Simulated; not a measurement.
Consider a (001) superlattice of 8 unit cells of SrZrO3 and 1 of KTaO3 (both in the cubic perovskite type), in-plane lattice that of SrZrO3; the cell holds Sr8O27Zr8K1Ta1 (SrZrO3 held in this type, which need not be the stable form; untilted, as the cell's symmetry holds it, where a distortion can lie lower; ending in P4mm with a mean c/a of 1.00, so no longer cubic).

Computed with PBE (plane waves to 420 eV, PAW). Scalar-relativistic, without spin–orbit coupling; the runs are not spin-polarised. Its k-point mesh 9×9×1, Fermi–Dirac width 0.05 eV.

Predict its period.


- period = 37.70 Å
- in-plane lattice vector = 4.172 Å
- strain of bulk KTaO3 held on this lattice, in plane and along the normal = +3.66 %, then -1.21 %
